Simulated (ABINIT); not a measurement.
Several settings converged on ZrC (I4mm, 2 atoms in the cell)

```yaml
crystal:
  lattice:
    - [0.00000, 2.35705, 2.35705]
    - [2.35705, 0.00000, 2.35705]
    - [2.35705, 2.35705, 0.00000]
  atoms:
    - { symbol: Zr, position: [0.01061, 0.01061, 0.98939] }
    - { symbol: C, position: [0.50000, 0.50000, 0.50000] }
```

Base method: PBE, PAW (JTH v2.0 PBE PAW) (plane waves; ABINIT).

Base settings: pseudos = [Zr.GGA_PBE-JTH.xml, C.GGA_PBE-JTH.xml]; ecut = 21 Ha; pawecutdg = 42 Ha; occopt = 3; tsmear = 0.00367493 Ha; ngkpt = 6 6 6; nshiftk = 1; shiftk = 0 0 0; potentials = JTH v2.0 PBE PAW; nband = 13.

The count of work is k-points × plane waves × bands × iterations; it is no time. Core times come from one kind of shared machine, to one figure; runs under 30 s give none.

**Shifted k-point meshes**

In this ladder: shiftk = 0.5 0.5 0.5.

Only quantities that move along the ladder and can be compared are tabulated.

These are the values that this program gave, and no reference: the one-centre exchange-correlation terms come from a truncated expansion.

```csv
ngkpt,free energy less the last step's (meV/atom),pressure (GPa),largest difference of a force vector from the last step's (eV/Å),count of work / last,core time / last (rough)
2 2 2,-64.81,-0.07,0.201,0.0092,–
4 4 4,16.33,-0.59,0.018,0.057,–
6 6 6,4.25,-0.72,0.026,0.17,0.2
8 8 8,0.60,-0.78,0.000,0.39,0.4
10 10 10,-0.04,-0.80,0.002,0.75,0.8
11 11 11,0.00,-0.81,0.000,1.0,1
```

Coarsest ngkpt that holds the free energy within 0.5 meV/atom of the last step, with all finer ones: 10 10 10; the step before is off by 0.60 meV/atom.

Coarsest ngkpt that holds the forces within 0.02 eV/Å of the last step, with all finer ones: 8 8 8, at 0.39 of the last step's count of work and about 0.4 of the last step's time; the step before is off by 0.026 eV/Å.

Coarsest ngkpt that holds the pressure within 0.5 GPa of the last step, with all finer ones: 4 4 4, at 0.057 of the last step's count of work; the step before is off by 0.74 GPa.

**The k-point mesh at a smearing width of 0.3 eV**

In this ladder: tsmear = 0.0110248 Ha.

Only quantities that move along the ladder and can be compared are tabulated.

These are the values that this program gave, and no reference: the one-centre exchange-correlation terms come from a truncated expansion.

| ngkpt | free energy less the last step's (meV/atom) | pressure (GPa) | count of work / last |
|---|---|---|---|
| 4 4 4 | 10.93 | -0.66 | 0.015 |
| 6 6 6 | 2.47 | -0.49 | 0.031 |
| 9 9 9 | 0.26 | -0.53 | 0.078 |
| 13 13 13 | 0.00 | -0.54 | 0.21 |
| 16 16 16 | 0.00 | -0.54 | 0.37 |
| 23 23 23 | 0.00 | -0.54 | 1.0 |

Coarsest ngkpt that holds the pressure within 0.1 GPa of the last step, with all finer ones: 6 6 6, at 0.031 of the last step's count of work; the step before is off by 0.12 GPa.

Coarsest ngkpt that holds the free energy within 5 meV/atom of the last step, with all finer ones: 6 6 6, at 0.031 of the last step's count of work; the step before is off by 11 meV/atom.

**The SCF threshold**

In this ladder: tolvrs = default.

The mesh stays at the base's, so the ladder's end is converged at best in this setting alone.

Only quantities that move along the ladder and can be compared are tabulated.

These are the values that this program gave, and no reference: the one-centre exchange-correlation terms come from a truncated expansion.

| toldfe | pressure (GPa) | count of work / last |
|---|---|---|
| 0.0037 Ha | -0.08 | 0.20 |
| 3.7e-05 Ha | -0.74 | 0.28 |
| 3.7e-07 Ha | -0.71 | 0.32 |
| 3.7e-09 Ha | -0.72 | 0.36 |
| 3.7e-12 Ha | -0.72 | 0.52 |
| 3.7e-14 Ha | -0.72 | 1.0 |

Coarsest toldfe that holds the pressure within 0.5 GPa of the last step, with all finer ones: 3.7e-05 Ha, at 0.28 of the last step's count of work; the step before is off by 0.65 GPa.

On the base run: the starting cell has typed, rounded lattice constants, without a prior relaxation at this level. Its lattice was rescaled by up to half a per cent. One atom was moved a little off its site on purpose.
